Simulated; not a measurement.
Results of G0W0@PBEsol (plane waves, hard PAW, contour deformation) for Si3N4 (I-43d, No. 220; start COD 1534043; a predicted phase of the willemite-II type, not one of the measured α, β and γ forms).

The cell is the one relaxed with PBEsol. Conventional cell: a = 6.4534 Å, b = 6.4534 Å, c = 6.4534 Å, α = 90.00°, β = 90.00°, γ = 90.00°.

The quasiparticle gap at Γ at a fixed k mesh 2×2×2:

```csv
response cutoff,value (eV)
"175 eV, 1298 empty bands",6.317
"210 eV, 1706 empty bands",6.372
"280 eV, 2626 empty bands",6.435
"350 eV, 3671 empty bands",6.468
```

Question: Taking the value to converge with the response cutoff E as E^(−3/2), extrapolate from the last two rows.

Answer: With y = y∞ + c/w and weights w = 4685 and 6548 for the last two rows, y∞ = (w2 y2 − w1 y1)/(w2 − w1) = (6548 × 6.468 − 4685 × 6.435)/1863 = 6.551 eV, which lies 0.083 beyond the last row. Successive pairs of rows give 6.547, 6.552, 6.551. The limit also hangs on the law assumed, so its last digits aren't firm.

The other settings are not extrapolated, so this is the limit in one setting alone.

The smallest gap on this mesh, at the 350 eV response cutoff, is 6.40 eV and indirect: the valence top lies away from Γ, the conduction bottom at Γ.
